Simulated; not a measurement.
## W: response to strain

Start from W in the bcc (W type) structure (space group Im-3m, No. 229; relaxed with 0.1 eV smearing).

```xyz
1
Lattice="-1.5919 1.5919 1.5919 1.5919 -1.5919 1.5919 1.5919 1.5919 -1.5919" Properties=species:S:1:pos:R:3 pbc="T T T"
W      0.0000     0.0000     0.0000
```

Cartesian axes are those of the cell as printed.

Strains are applied to the cell and any free atomic positions relax; under biaxial strain the out-of-plane vector relaxes too.

Level of theory: DFT with PBE, PAW potentials and a 420 eV plane-wave cutoff, without spin-orbit coupling.

Notes on the quantities. energy relative to the base: free energy F; pressure: mean of the normal stresses, compression positive.

```json
[
 {"variant": "base", "energy relative to the base": "0 meV/atom", "pressure": "0.0 GPa", "space group": "Im-3m (No. 229)", "shortest interatomic distance": "2.757 Å"},
 {"variant": "biaxial strain −0.99 %, plane normal [001], relaxed out of plane", "energy relative to the base": "+5.5 meV/atom", "pressure": "3.7 GPa", "space group": "I4/mmm (No. 139)", "shortest interatomic distance": "2.747 Å"},
 {"variant": "biaxial strain −0.57 %, plane normal [110], relaxed out of plane", "energy relative to the base": "+1.8 meV/atom", "pressure": "2.1 GPa", "space group": "Fmmm (No. 69)", "shortest interatomic distance": "2.742 Å"},
 {"variant": "biaxial strain +0.14 %, plane normal [110], relaxed out of plane", "energy relative to the base": "+0.1 meV/atom", "pressure": "-0.5 GPa", "space group": "Fmmm (No. 69)", "shortest interatomic distance": "2.756 Å"},
 {"variant": "biaxial strain +0.31 %, plane normal [110], relaxed out of plane", "energy relative to the base": "+0.5 meV/atom", "pressure": "-1.1 GPa", "space group": "Fmmm (No. 69)", "shortest interatomic distance": "2.755 Å"},
 {"variant": "isotropic strain −3.46 %", "energy relative to the base": "+184 meV/atom", "pressure": "39.8 GPa", "space group": "Im-3m (No. 229)", "shortest interatomic distance": "2.662 Å"},
 {"variant": "isotropic strain +2.55 %", "energy relative to the base": "+82 meV/atom", "pressure": "-19.5 GPa", "space group": "Im-3m (No. 229)", "shortest interatomic distance": "2.828 Å"},
 {"variant": "isotropic strain +3.54 %", "energy relative to the base": "+154 meV/atom", "pressure": "-25.3 GPa", "space group": "Im-3m (No. 229)", "shortest interatomic distance": "2.855 Å"},
 {"variant": "uniaxial strain ε_xx = −0.73 %", "energy relative to the base": "+1.4 meV/atom", "pressure": "2.3 GPa", "space group": "I4/mmm (No. 139)", "shortest interatomic distance": "2.751 Å"},
 {"variant": "uniaxial strain ε_zz = +0.76 %", "energy relative to the base": "+1.5 meV/atom", "pressure": "-2.2 GPa", "space group": "I4/mmm (No. 139)", "shortest interatomic distance": "2.764 Å"}
]
```

Stability against distortions was not tested. All final runs are without spin polarisation.
